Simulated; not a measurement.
Starting structure for Cu on the 1x1 (0001) surface of hcp Ru, one in a 1x1 cell, started at the site 'hollow Ru-Ru-Ru'.

```xyz
5
Lattice="2.7214 0.0000 0.0000 -1.3607 2.3568 0.0000 0.0000 0.0000 25.5000" Properties=species:S:1:pos:R:3 pbc="T T T"
Ru     1.3607     0.7856     9.5965
Ru     0.0000     1.5712    11.6704
Ru     1.3607     0.7856    13.8296
Ru     0.0000     1.5712    15.9035
Cu     0.0000     0.0000    18.2835
```

The numbers are results of PBE (plane waves to 420 eV, PAW), not measurements.

Model: 5-atom slab, 6.3 Å thick at the start under the adsorbate (thin: gaps and levels are the slab's own), 12x12x1 mesh, Fermi-Dirac 0.1 eV, dipole correction, 2 atoms held, the rest relaxed; symmetry of the start imposed; no spin, no spin-orbit, no U, no dispersion correction. Held atoms (counted from 1): 1, 2.

Which atoms move most when this structure relaxes, how far, and what energy is gained?

the energy falls by 0.10 eV. At the end it is bonded to 3 Ru. In PBE it is, or lies within 0.03 eV of, the lowest of the starts that converged. Moves over a fifth of the largest (Å, atoms counted from 1):

```
atom    Δx    Δy     Δz
----  ----  ----  -----
Cu5   0.00  0.00  -0.22
```

Path of the relaxation:

| step | E − E_final (eV) | largest force component (eV/Å) |
|---|---|---|
| 1 | 0.105 | 0.788 |
| 2 | 0.005 | 0.171 |
| 3 | 0.001 | 0.070 |
| 4 | 0.000 | 0.006 |
